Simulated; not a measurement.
Registries of SnS2 on ZrSe2 (ZrSe2 octahedral (1T); SnS2 octahedral (1T); the planes next to the gap being Se below and S above; layers strained to one cell); energies are over the lowest registry tried, which need not be among these:

A. parallel, shifted by (1/3,2/3); facing atoms over hollows or bridges
B. antiparallel, shifted by (2/3,1/3); facing atoms over hollows or bridges
C. antiparallel, shifted by (1/3,2/3); facing atoms over hollows or bridges

Levels used, each named beside its values: PBE+D3(BJ) (plane waves to 420 eV, PAW); PBE (plane waves to 420 eV, PAW); r2SCAN (plane waves to 500 eV, PAW). Geometries and values that name no level are of the first. Scalar-relativistic, without spin–orbit coupling. A dipole correction is on.

**Question.** Order them by energy over the lowest registry, lowest first.

**Answer.** C (0.8 meV/Å²), B (2.1 meV/Å²), A (2.4 meV/Å²)
